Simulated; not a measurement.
Start from Cu in the fcc (Cu type) structure (space group Fm-3m, No. 225).

```
Cu
1.0
    0.00000     1.78169     1.78169
    1.78169     0.00000     1.78169
    1.78169     1.78169     0.00000
Cu
1
Direct
  0.00000   0.00000   0.00000
```

The other end (x = 1) is Au in the fcc (Cu type) structure (space group Fm-3m, No. 225): 17.02 Å³/atom, gap zero.

Method: plane-wave PAW DFT at the PBEsol level (unnamed code 420 eV), no spin-orbit coupling, earlier PAW set.

Before the change:

Volume per atom: 11.31 Å³
Band gap: zero

Perturbation: a fraction x = 0.25 of the Cu sites is given to Au, ordered in a cell of 4 atoms (starting symmetry C2/m) and fully relaxed.

Starting cell:

```xyz
4
Lattice="0.0000 -1.8537 -1.8537 -1.8537 -1.8537 3.7074 -3.7074 1.8537 -1.8537" Properties=species:S:1:pos:R:3 pbc="T T T"
Cu     0.0000     0.0000     0.0000
Au    -1.8537     0.0000    -1.8537
Cu    -1.8537    -1.8537     0.0000
Cu    -3.7074     0.0000     0.0000
```

Task: Predict the new volume per atom.

Result: The volume per atom grows by 1.594 Å³ to 12.91 Å³.

Task: What does the calculation give for the band gap after the change?

Result: The band gap stays zero.

These are small ordered cells, not random alloys; other orderings at the same x differ. No phonon test of stability was made. All final runs are without spin polarisation.
